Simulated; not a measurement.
What B → In does to BN

The reference is BN in the zinc blende structure (space group F-43m, No. 216; a = 3.6051 Å).

It is then changed as follows: every B is replaced by In; the structure is relaxed again.

Level of theory: PBEsol (PAW, no spin-orbit coupling), earlier PAW set. k-mesh 11×11×11 (Γ-centred); smearing 0.05 eV (Fermi–Dirac), for the changed cell.

```yaml
volume_per_atom: 15.50 Å³ (base 5.86 Å³)
density: 6.90 g/cm³ (base 3.52 g/cm³)
lattice_parameter_a: 9.424 bohr (base 6.813 bohr)
space_group: F-43m (No. 216) (base F-43m (No. 216))
shortest_interatomic_distance: 4.081 bohr (base 2.950 bohr)
band_gap: zero (base 4.29 eV)
```

No phonon test of stability was made. All final runs are without spin polarisation. This is not the structure that InN has at room temperature and ambient pressure. A zero or small gap of InN can be the functional's error rather than a property of the material.
